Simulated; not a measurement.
Several settings converged on a (001) slab of ZrSe2 (cut from a parent of space group no. 164; 6 atoms in the cell)

```yaml
crystal:
  lattice:
    - [3.78885, 0.00000, 0.00000]
    - [-1.89443, 3.28124, 0.00000]
    - [0.00000, 0.00000, 23.31771]
  atoms:
    - { symbol: Zr, position: [0.00000, 0.00000, 0.36768] }
    - { symbol: Se, position: [0.33333, 0.66667, 0.43516] }
    - { symbol: Se, position: [0.66667, 0.33333, 0.30020] }
    - { symbol: Zr, position: [0.00000, 0.00000, 0.63232] }
    - { symbol: Se, position: [0.33333, 0.66667, 0.69980] }
    - { symbol: Se, position: [0.66667, 0.33333, 0.56484] }
```

Base method: PBEsol, default PAW files made with PBE (plane waves).

Base settings: basis.ecutwfc = 30.9 Ry; kpoints.mp_grid.grid = 7 7 1; hamiltonian.xc = pbesol; hamiltonian.pseudopotentials = {kind: paw} (the program's default PAW files); scf.occupations.method = fermi_dirac; scf.occupations.width = 0.0007 Ry.

The count of work is k-points × plane waves × bands × iterations; it is no time. Core times come from one kind of shared machine, to one figure; runs under 30 s give none.

**The vacuum**

The mesh stays at the base's, so the ladder's end is converged at best in this setting alone.

Only quantities that move along the ladder and can be compared are tabulated.

```csv
vacuum between outermost atoms (Å),free energy less the last step's (meV/atom),largest difference of a force vector from the last step's (eV/Å),gap on the mesh (eV),count of work / last
3.0,-8.01,0.030,0.266,0.28
4.0,-1.65,0.026,0.377,0.34
5.0,0.04,0.003,0.400,0.36
6.0,0.10,0.002,0.406,0.39
7.0,0.06,0.001,0.408,0.41
8.0,0.03,0.000,0.409,0.44
10.0,0.00,0.000,0.409,0.49
12.0,0.00,0.000,0.409,0.54
14.0,0.00,0.000,0.409,0.59
17.0,0.00,0.000,0.409,0.67
20.0,0.00,0.000,0.409,0.74
25.0,0.00,0.000,0.409,0.87
30.0,0.00,0.000,0.409,1.0
```

Smallest vacuum between outermost atoms (Å) that holds the forces within 0.01 eV/Å of the last step, with all finer ones: 5.0, at 0.36 of the last step's count of work; the step before is off by 0.026 eV/Å.

Smallest vacuum between outermost atoms (Å) that holds the free energy within 0.5 meV/atom of the last step, with all finer ones: 5.0, at 0.36 of the last step's count of work; the step before is off by 1.7 meV/atom.

Smallest vacuum between outermost atoms (Å) that holds the gap on the mesh within 0.02 eV of the last step, with all finer ones: 5.0, at 0.36 of the last step's count of work; the step before is off by 0.032 eV.

**The plane-wave cutoff**

The mesh stays at the base's, so the ladder's end is converged at best in this setting alone.

Only quantities that move along the ladder and can be compared are tabulated.

```csv
basis.ecutwfc,free energy less the last step's (meV/atom),largest difference of a force vector from the last step's (eV/Å),gap on the mesh (eV),count of work / last
15.4 Ry,1680.37,0.037,0.438,0.14
18.4 Ry,316.70,0.012,0.413,0.16
21.7 Ry,34.21,0.013,0.406,0.21
26.1 Ry,1.96,0.003,0.408,0.28
30.9 Ry,0.60,0.001,0.409,0.36
37.1 Ry,0.15,0.000,0.409,0.46
46.3 Ry,0.05,0.000,0.409,0.66
61.7 Ry,0.00,0.000,0.409,1.0
```

Coarsest basis.ecutwfc that holds the gap on the mesh within 0.01 eV of the last step, with all finer ones: 18.4 Ry, at 0.16 of the last step's count of work; the step before is off by 0.029 eV.

Coarsest basis.ecutwfc that holds the free energy within 0.5 meV/atom of the last step, with all finer ones: 37.1 Ry; the step before is off by 0.60 meV/atom.

Coarsest basis.ecutwfc that holds the forces within 0.005 eV/Å of the last step, with all finer ones: 26.1 Ry, at 0.28 of the last step's count of work; the step before is off by 0.013 eV/Å.

**The depth of the relaxed slab**

On a (001) slab of ZrSe2 (cut from a parent of space group no. 164; 3 atoms in the cell), and deeper slabs.

In this ladder: relax = atoms; relax.f_tol = 0.02 eV/Å.

Surface energy = (E_slab − N e_bulk)/2A, with e_bulk from the bulk crystal on its finest mesh (429 k-points); errors per atom of slab and bulk, whose meshes differ, grow with N. The cut runs between layers held together largely by dispersion, which PBEsol lacks, so these surface energies are too low to stand for the real crystal's.

The mesh stays at the base's, so the ladder's end is converged at best in this setting alone.

Only quantities that move along the ladder and can be compared are tabulated.

| atoms | surface energy (J/m²) | gap on the mesh (eV) | relaxation steps | core time / last (rough) |
|---|---|---|---|---|
| 3 | 0.048 | 0.532 | 3 | – |
| 9 | 0.056 | 0.414 | 4 | 0.2 |
| 12 | 0.061 | 0.394 | 5 | 0.5 |
| 15 | 0.065 | 0.382 | 6 | 1 |

State of the surface energy at the end of the ladder: still drifting one way, by 0.009 J/m² over the last two steps, so the last step is no safe reference.

Smallest size that holds the gap on the mesh within 0.1 eV of the last step, with all finer ones: 9, at about 0.2 of the last step's time; the step before is off by 0.15 eV.

On the base run: the starting cell has typed, rounded lattice constants, without a prior relaxation at this level. The slab is cut from that crystal, and its faces are unrelaxed. Its lattice was rescaled by up to half a per cent. Spin polarisation is off, though cut faces can carry moments; a gap of a slab can lie between surface states. Another mesh or the band path of this cell gives a smaller gap, so this value is not converged in the mesh.

Keys are those of the program.
